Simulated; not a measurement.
Levels about the gap of amorphous alumina (Al32O48) (80 atoms in a cell of 917 Å³, 2.95 g/cm³; zone centre alone, so wide bands show as single levels with stretches between that a denser mesh fills), at the geometry that PBE relaxed, where it gives 0.1 GPa on a denser mesh. The participation number counts the atoms over which a state spreads; weights are charges in smoothed Voronoi cells. The levels come from a single point, so bond lengths are those of that geometry. Method of the levels: PBE, scalar-relativistic without spin-orbit coupling. Sampling: the zone centre alone; Fermi-Dirac width 0.02 eV; no spin polarisation. At PBE the levels at the filled edge of the gap are localised (band-tail or defect states), and the nearest spread-out levels lie 4.1 eV apart at the zone centre.

Preparation: random packing, a CHGNet melt and quench, and a DFT relaxation. O atoms were pushed apart under 1.9 Å during the dynamics, to hinder bonds among them. It is the lowest in DFT energy of 2 quenches. It is a model cell: composition and starting density were chosen by hand, and all elements were melted together. No dispersion term was used. Its density started from a set value of 3.04 and ended at 2.95 g/cm³. The simulated quench (nominally 280 K/ps over its main leg) is rapid and tends to freeze in more defects than a deposited or slowly cooled glass has. One small periodic cell is one sample of the glass; other quenches scatter about these values. The volume was free in the relaxation, at fixed shape. Stress components on the final sampling reach 1.0 GPa.

```
E - E(highest filled), eV  filling  participation number        largest on  weight O  weight Al
-------------------------  -------  --------------------  ----------------  --------  ---------
-0.39                       filled                  12.9   O, 2 neighbours      0.94       0.06
-0.34                       filled                  13.8   O, 2 neighbours      0.94       0.06
-0.29                       filled                  12.6   O, 2 neighbours      0.95       0.05
-0.17                       filled                  13.1   O, 3 neighbours      0.95       0.05
-0.14                       filled                  10.0   O, 3 neighbours      0.95       0.05
-0.09                       filled                   6.9   O, 2 neighbours      0.95       0.05
0.00                        filled                   7.9   O, 2 neighbours      0.95       0.05
3.41                         empty                  71.4  Al, 4 neighbours      0.59       0.41
5.36                         empty                  30.2   O, 3 neighbours      0.60       0.40
5.47                         empty                  35.8  Al, 4 neighbours      0.61       0.39
5.59                         empty                  32.8  Al, 4 neighbours      0.61       0.39
5.75                         empty                  44.7  Al, 4 neighbours      0.64       0.36
5.95                         empty                  36.1  Al, 4 neighbours      0.60       0.40
6.10                         empty                  48.2  Al, 4 neighbours      0.62       0.38
```

Most localised among these is the filled level at -0.09 eV, on a O atom, which has 2 neighbours (Al 1.69 Å, Al 1.74 Å).
